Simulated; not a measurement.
The parent structure is ZnGeP₂ in the chalcopyrite structure (space group I-42d, No. 122; a = 5.500 Å, c = 10.845 Å). Axes: x, y, z lie along a, b, c of the conventional cell.

Calculations: PBE (plane waves to 420 eV, PAW, spin-orbit coupling left out).

Now apply this change: tensor shear ε_xz = +1.60 % (engineering shear γ = 0.0320); the atoms relax in the strained cell.

Predict the stress tensor and what it implies for the stiffness.

Stress of the strained cell less that of the base (GPa, compression positive):
```
   0.05    0.00   -2.01
   0.00    0.00    0.00
  -2.01    0.00    0.05
```

Then −Δσ/γ with γ = 2ε = 0.0320 gives secant stiffness values (nonlinear terms included at this strain): C55 ≈ 63 GPa.

As a check, the harmonic strain energy −½ V₀ Δσ:ε is 4.1 meV/atom; the computed energy rise is 4.1 meV/atom.

Whether these cells are dynamically stable was not tested.

The program is an electronic-structure code.
